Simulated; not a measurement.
## C on the 1x1 (111) surface of fcc Rh, one in a 1x1 cell, started at the site 'hollow Rh-Rh-Rh over Rh at depth 4.4 Å'

These are PBE (plane waves to 420 eV, PAW) values and carry that method's errors.

Model: slab of 4 Rh layers (5 atoms a cell with the C), 6.5 Å thick at the start under the adsorbate (thin: gaps and levels are the slab's own), 12x12x1 mesh, Fermi-Dirac 0.1 eV, dipole correction, 2 atoms held, the rest relaxed; start symmetry kept, larger cells not searched; no spin, no spin-orbit, no U, no dispersion correction. At the end it is bonded to 3 Rh. In PBE this state lies 0.07 eV over the lowest of the starts that converged ('hollow Rh-Rh-Rh over Rh at depth 2.2 Å').

- adsorption energy against an atom of graphite = 2.23 eV
- work function of the top face = 5.78 eV
- change of the work function = 0.63 eV
- change of the step from the bottom to the top vacuum level, against the clean slab = 0.72 eV
- energy released by relaxation = 0.82 eV
- height of the binding atom over the mean of the host atoms within 0.3 Å of the top one = 1.142 Å
- shortest distance from the binding atom to each of the top three Rh layers = Rh at 1.94 Å, Rh at 3.91 Å, Rh at 5.74 Å
- largest move of a host atom = 0.24 Å
- cost = around 40 core-seconds (rough)

A negative adsorption energy means that the adsorbate is more stable on the surface than in its reference.
